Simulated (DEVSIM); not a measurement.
Device: Pd/ZrO2/n-In0.53Ga0.47As capacitor, at 250 K.

```csv
layer (left to right),material,thickness (nm),Nd (cm⁻³)
1,ZrO2,3.50,-
2,In0.53Ga0.47As,2000,7.8e16
```

Metal gate on the left, work function 5.2 eV. Fixed charge at the semiconductor interface 0 cm⁻² (in units of +e); no interface traps.

Constants are typed, rounded textbook-type inputs, not results; the design itself was drawn at random and stands for no fabricated device. Values at 300 K; Nc and Nv go as T^1.5, mobilities as T to minus their exponent, the gap by Varshni's rule with the affinity fixed.

```tsv
parameter	ZrO2	In0.53Ga0.47As
gap (eV)	5.7	0.74
affinity (eV)	2.6	4.51
permittivity	25	13.9
Nc (cm⁻³)	-	2.1e17
Nv (cm⁻³)	-	7.7e18
Varshni α (eV/K)	-	0.00035
Varshni β (K)	-	190
```

Simulated with DEVSIM: 1D Poisson equation in equilibrium, Boltzmann statistics, complete ionisation; no quantum confinement or tunnelling. Metal contacts follow the ideal Schottky-Mott rule: no Fermi-level pinning, no interface dipoles.

The temperature was swept, all else fixed.

```tsv
temperature (K)	minimum of the low-frequency capacitance (μF/cm²)	threshold voltage (band bending 2φF) (V)
250	0.120	0.01
300	0.128	0.05
350	0.139	0.09
400	0.152	0.13
450	0.170	0.18
500	0.196	0.23
```

From the first row to the last the minimum of the low-frequency capacitance goes from 0.120 to 0.196. From the first row to the last the threshold voltage (band bending 2φF) goes from 0.01 to 0.23.
